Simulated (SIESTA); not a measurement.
Input and output of a self-consistent single point for MoSi2 (I4mm, 3 atoms in the cell) (SIESTA).

Computed with GGA PBE, numerical atomic orbitals DZP, PseudoDojo PBE standard norm-conserving potentials (rewritten from UPF to PSML) (SIESTA).

The change in words: lattice scaled by 0.98; ElectronicTemperature: 1160.45 K → 580.23 K. Reference geometry:
```
MoSi2
1.0
   -1.59698     1.59698     3.90537
    1.59698    -1.59698     3.90537
    1.59698     1.59698    -3.90537
Si Mo
2 1
Direct
  0.67140   0.67140   0.00000
  0.33500   0.33500   0.00000
  0.00000   0.00000   0.00000
```

Reference input (self-consistent single point, DFT, GGA PBE, numerical atomic orbitals DZP, PseudoDojo PBE standard norm-conserving potentials (rewritten from UPF to PSML)): XC.functional = GGA; XC.authors = PBE; potentials = PseudoDojo PBE standard; PAO.BasisSize = DZP; PAO.EnergyShift = 0.005 Ry; MeshCutoff = 400 Ry; kgrid.MonkhorstPack = 7 7 7; OccupationFunction = MP; OccupationMPOrder = 0; ElectronicTemperature = 1160.45 K; MaxSCFIterations = 150; SCF.Mixer.Method = Pulay. This run's input differs from it in these lines:

```diff
@@ -10,7 +10,7 @@
 %endblock ChemicalSpeciesLabel
-LatticeConstant              4.511387 Ang
+LatticeConstant              4.421159 Ang
 %block LatticeVectors
-    -0.353987587    0.353987587    0.865670580
-     0.353987587   -0.353987587    0.865670580
-     0.353987587    0.353987587   -0.865670580
+    -0.353987721    0.353987721    0.865670518
+     0.353987721   -0.353987721    0.865670518
+     0.353987721    0.353987721   -0.865670518
 %endblock LatticeVectors
@@ -18,4 +18,4 @@
 %block AtomicCoordinatesAndAtomicSpecies
-    -0.000000000    0.000000000    9.909998490  1
-    -0.000000000    0.000000000    4.944659740  1
+    -0.000000000    0.000000000    9.711797251  1
+     0.000000000   -0.000000000    4.845765912  1
      0.000000000    0.000000000    0.000000000  2
@@ -35,3 +35,3 @@
 OccupationMPOrder            0
-ElectronicTemperature        1160.45 K
+ElectronicTemperature        580.23 K
```

Log, with long lists cut:

```
        iscf     Eharris(eV)        E_KS(eV)     FreeEng(eV)     dDmax    Ef(eV) dHmax(eV)
   scf:    1    -2104.396081    -2138.566532    -2138.568264  0.701713 -4.472324 11.241799
   scf:    2    -2145.062964    -2142.876861    -2142.877642  0.203358 -5.123306  2.860948
   scf:    3    -2143.176753    -2143.105560    -2143.106296  0.086631 -5.275294  0.429776
   scf:    4    -2143.139532    -2143.126350    -2143.127088  0.083047 -5.356666  0.280950
   scf:    5    -2143.096685    -2143.118313    -2143.119021  0.049098 -5.437143  0.553132
   [... 2 lines left out ...]
   scf:    8    -2143.128945    -2143.128916    -2143.129647  0.001954 -5.400951  0.022518
   scf:    9    -2143.128952    -2143.128941    -2143.129671  0.000487 -5.401487  0.003161
   scf:   10    -2143.128942    -2143.128941    -2143.129672  0.000045 -5.401586  0.001144
   scf:   11    -2143.128941    -2143.128941    -2143.129672  0.000021 -5.401629  0.000064
SCF Convergence by DM+H criterion
max |DM_out - DM_in|         :     0.0000214834
max |H_out - H_in|      (eV) :     0.0000642096
SCF cycle converged after 11 iterations

Using DM_out to compute the final energy and forces

siesta: E_KS(eV) =            -2143.1289

siesta: E_KS - E_eggbox =     -2143.1289

siesta: Atomic forces (eV/Ang):
     1    0.000033    0.000033   -0.611497
     2    0.000010    0.000010    0.163045
     3   -0.000011   -0.000011    0.448170
   Tot    0.000032    0.000032   -0.000283
   Max    0.611497
   Res    0.258493    sqrt( Sum f_i^2 / 3N )
   Max    0.611497    constrained

Stress tensor Voigt[x,y,z,yz,xz,xy] (kbar):     -200.22     -200.22     -236.92        0.06        0.06        0.04
(Free)E + p*V (eV/cell)    -2138.1574
Target enthalpy (eV/cell)    -2143.1297

   [... lines left out ...]
siesta: FreeEng =     -2143.129672
   [... lines left out ...]
siesta:    -0.124966    0.000026    0.000036
siesta:     0.000026   -0.124966    0.000036
siesta:     0.000036    0.000036   -0.147876

siesta: Cell volume =         37.497077 Ang**3

siesta: Pressure (static):
siesta:                Solid            Molecule  Units
siesta:           0.00144423          0.00170795  Ry/Bohr**3
siesta:           0.13260310          0.15681679  eV/Ang**3
siesta:         212.45359572        251.24820387  kBar
```

The run converged in 11 iterations. Against the reference run the free energy goes up by 63.6 meV/atom, the pressure goes from 5.58 to 21.25 GPa and the largest force goes from 0.625 to 0.611 eV/Å.

The starting cell has typed, rounded lattice constants, without a prior relaxation at this level. Its lattice was rescaled by up to half a per cent. One atom was moved a little off its site on purpose. For this run, on top of that: lattice scaled by 0.98. Spin polarisation is off. Values carry the incompleteness of an atom-centred basis. With a pressure of about 21 GPa the cell is away from its equilibrium volume at this level.

Cost on one core of a shared machine: roughly 60 s.
